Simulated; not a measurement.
# GeF4, element substitutions

The parent structure is GeF4 (space group I-43m, No. 217; a = 5.631 Å).

Each row replaces one element on all its sites; cell and atoms are relaxed.

The values are results of PBEsol/PAW, scalar-relativistic without spin-orbit coupling, not measurements.

| variant | volume per atom | band gap |
|---|---|---|
| base | 17.85 Å³ | 5.68 eV |
| F → Cl | 43.27 Å³ | 4.25 eV |
| Ge → Co | 17.85 Å³ | 1.28 eV |
| Ge → Fe | 16.37 Å³ | zero |

No phonon test of stability was made. As relaxed here, GeCl4, CoF4 and FeF4 are hypothetical phases, not in the database extracts checked. No Hubbard U is applied and the magnetic state is the run's own (CoF4 ferromagnetic; FeF4 ferromagnetic); other magnetic orders, which need larger cells, were not tried and can change the gap. Where the two band edges lie in opposite spin channels, the gap is a spin-flip gap.
